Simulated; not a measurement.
The reference is TiO₂ in the rutile structure (space group P4_2/mnm, No. 136; a = 4.592 Å, c = 2.939 Å).

Now apply this change: V takes the place of Ti on all its sites, then cell and atoms are relaxed.

Levels (PAW, earlier PAW set): PBEsol (420 eV, no spin-orbit coupling); r2SCAN (500 eV, scalar-relativistic without spin-orbit coupling).

The geometry is relaxed with PBEsol.

- PBEsol largest site moment: 0.79 μB
- PBEsol magnetic state: ferromagnetic
- PBEsol pressure: 0.0 GPa

With r2SCAN at the same geometry, the largest site moment grows by 0.09 μB to 0.88 μB; the magnetic state is still ferromagnetic; the pressure goes from zero to 3.0 GPa.

Other magnetic orders, which the real material may have, were not ruled out. Single points use the geometry relaxed with PBEsol. Their cutoffs differ, which shifts pressures a little. Stability against distortions was not tested. No Hubbard U is applied, and correlation can decide whether such a compound is a metal. Spin-polarised in the final run: PBEsol VO2 and r2SCAN VO2; the other runs are not.
